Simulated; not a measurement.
Formation energy of the bound charge states of Cu on the Al site in corundum (start: the Al site; 120-site cell, 2×2×2 Γ-centred sampling) against the Fermi level, Al-rich (Δμ(Al) = 0.00 eV, Δμ(Cu) = -0.48 eV, bounded by CuAl2 (I4/mcm); only phases computed here count, gases as isolated molecules at 0 K). Level of theory: PBE, PAW (plane waves to 420 eV).

Set-up: 120-site cell; 2×2×2 Γ-centred k-points; host gap 5.85 eV; charged states image-corrected; no Hubbard U; finite-size errors of tenths of an eV; flagged in the runs: a host whose relaxation on this sampling wasn't shown to rest, a strain field that reaches the edge of the cell.

```
E_F − E_VBM (eV)  q = +1  q = 0  q = −1  q = −2
----------------  ------  -----  ------  ------
0.00                7.21   7.49    9.52   13.11
0.73                7.94   7.49    8.79   11.65
1.46                8.67   7.49    8.06   10.18
2.19                9.40   7.49    7.32    8.72
2.92               10.13   7.49    6.59    7.26
3.66               10.86   7.49    5.86    5.80
4.39               11.60   7.49    5.13    4.33
5.12               12.33   7.49    4.40    2.87
5.85               13.06   7.49    3.67    1.41
```

Crossings of the lowest lines: (+1/0) at 0.28 eV; (0/−1) at 2.03 eV; (−1/−2) at 3.59 eV.
